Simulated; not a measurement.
A structure of rock-salt TaN (0 0 1) on rock-salt MgO (0 0 1) (film strained to the substrate, faces as cut) off equilibrium:

```yaml
crystal:
  lattice:
    - [3.00777, 0.00000, -0.05488]
    - [0.00000, 3.00777, 0.01461]
    - [0.94291, 1.40268, 32.22699]
  atoms:
    - { symbol: Mg, position: [0.84933, 0.98351, 0.10776] }
    - { symbol: Mg, position: [0.35215, 0.51852, 0.04122] }
    - { symbol: Mg, position: [0.83753, 0.91397, 0.24012] }
    - { symbol: Mg, position: [0.34354, 0.44859, 0.17409] }
    - { symbol: Mg, position: [0.82448, 0.84671, 0.37214] }
    - { symbol: Mg, position: [0.33117, 0.37992, 0.30624] }
    - { symbol: Mg, position: [0.80989, 0.78028, 0.50424] }
    - { symbol: Mg, position: [0.31729, 0.31334, 0.43827] }
    - { symbol: O, position: [0.34854, 0.48367, 0.10783] }
    - { symbol: O, position: [0.85048, 0.01973, 0.04120] }
    - { symbol: O, position: [0.33739, 0.41451, 0.23928] }
    - { symbol: O, position: [0.84351, 0.94903, 0.17330] }
    - { symbol: O, position: [0.32453, 0.34718, 0.37126] }
    - { symbol: O, position: [0.83131, 0.88051, 0.30522] }
    - { symbol: O, position: [0.31016, 0.28034, 0.50325] }
    - { symbol: O, position: [0.81758, 0.81396, 0.43691] }
    - { symbol: N, position: [0.28843, 0.71248, 0.68341] }
    - { symbol: N, position: [0.79838, 0.25547, 0.60044] }
    - { symbol: N, position: [0.33739, 0.63252, 0.83122] }
    - { symbol: N, position: [0.77713, 0.17951, 0.74296] }
    - { symbol: N, position: [0.35638, 0.55569, 0.97545] }
    - { symbol: N, position: [0.82464, 0.10007, 0.89125] }
    - { symbol: Ta, position: [0.78980, 0.21866, 0.67211] }
    - { symbol: Ta, position: [0.29680, 0.75000, 0.61090] }
    - { symbol: Ta, position: [0.84351, 0.13889, 0.81850] }
    - { symbol: Ta, position: [0.27160, 0.67305, 0.75530] }
    - { symbol: Ta, position: [0.86140, 0.06157, 0.96407] }
    - { symbol: Ta, position: [0.32083, 0.59431, 0.90175] }
```

Computed with PBE (plane waves to 420 eV, PAW). No spin–orbit coupling; the runs are not spin-polarised. Its k-point mesh 10×10×1, Fermi–Dirac width 0.05 eV.

Problem. What forces act on the atoms (eV/Å, in the order given), and what is the pressure?

Solution. 
```csv
atom,Fx,Fy,Fz
Mg1,-0.015,0.002,0.359
Mg2,0.011,0.016,0.563
Mg3,-0.005,0.004,-0.006
Mg4,-0.003,0.001,0.091
Mg5,-0.004,0.000,-0.082
Mg6,-0.003,0.005,-0.079
Mg7,-0.004,-0.020,-0.323
Mg8,-0.004,-0.001,-0.216
O9,-0.011,0.003,-0.474
O10,0.063,-0.007,-0.683
O11,0.003,0.002,0.008
O12,-0.005,0.002,-0.068
O13,0.000,-0.001,0.047
O14,-0.003,0.003,0.065
O15,0.002,-0.018,0.283
O16,0.001,-0.001,0.253
N17,-0.030,-0.001,-0.153
N18,-0.033,0.016,-0.537
N19,0.005,-0.019,0.769
N20,0.011,0.013,-0.480
N21,0.039,-0.005,-0.294
N22,0.020,-0.005,-0.178
Ta23,0.083,-0.027,0.941
Ta24,0.017,0.023,-0.284
Ta25,-0.122,0.007,0.216
Ta26,0.078,0.005,-0.211
Ta27,-0.396,-0.013,0.573
Ta28,0.304,0.017,-0.099
```

Pressure: 3.00 GPa.
